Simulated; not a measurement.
```xyz
32
Lattice="-6.0456 6.0314 6.0385 6.0339 -6.0663 6.0617 6.0308 6.0511 -6.0735" Properties=species:S:1:pos:R:3 pbc="T T T"
Si     5.9950     3.0444    -2.7347
Sn     5.9159    -0.0128    -0.1593
Sn     5.9073    -3.2740     2.9376
Sn     3.0569     6.0689    -3.0008
Si    -0.0280     0.2367    -0.0502
Si     3.0663     2.7760    -0.0492
Sn     2.8292    -0.1328     2.8976
Si     6.0421     3.1183     2.9829
Si     3.0520    -2.9284     5.9730
Sn    -0.0780     5.9847     0.1342
Sn     0.0994     3.1439     2.8015
Si     3.0765     6.0230     3.2849
Si     0.2272    -0.1719     6.1219
Sn     2.8522     3.0042     6.0392
Si    -2.9735     6.1492     2.8632
Sn    -3.0265     3.0493     6.1067
Si     1.4641    -1.6393     4.6605
Sn     7.5347     1.6852     1.4296
Sn     1.5321     4.3172    -1.4429
Sn    -1.2094     1.4581     4.6626
Si     1.5122     1.5057     1.2594
Sn     4.4737     4.5154     1.4941
Sn     4.5468     1.5347     4.3883
Sn    -4.5771     4.7605     4.4323
Si    -1.7464     4.5501     1.4760
Sn     1.5055     7.5503     1.8704
Si     1.5514     4.6187     4.4305
Si     4.4085    -4.5678     4.6976
Si     1.5169     1.2685     7.5240
Sn     4.7593     4.5376    -4.5560
Si     4.4057     1.5532    -1.6574
Si     4.5381    -1.5311     1.5026
```

The mixing enthalpy is taken against the end members in the diamond type, relaxed in the same cell and mesh.

Calculation: PBE (plane waves to 420 eV, PAW). Scalar-relativistic, without spin–orbit coupling. Its k-point mesh 3×3×3, Fermi–Dirac width 0.01 eV.

**Question.** Give the composition and order of this alloy cell, and its volume, bond lengths, mixing enthalpy and gap.

**Answer.** A 32-atom cell of (Si,Sn) started in the diamond structure, site fractions Si 0.500, Sn 0.500, short-range order 0.00 in the first shell of the mixed sites (0 is random, a negative value favours unlike neighbours), space group P1 at the end.
The volume per atom is 27.56 Å³, the Si–Sn bonds is 2.633 Å on average, from 2.544 to 2.726 (32) and the Si–Si bonds is 2.422 Å on average, from 2.369 to 2.481 (16). The Sn–Sn bonds is 2.813 Å on average, from 2.768 to 2.852 (16) and the mixing enthalpy per site of the mixed sublattice comes out as 131 meV. The departure of the mean lattice parameter from Vegard's line comes out as -0.3 % and the PBE gap over the mesh and listed points off it is closed or nearly so.
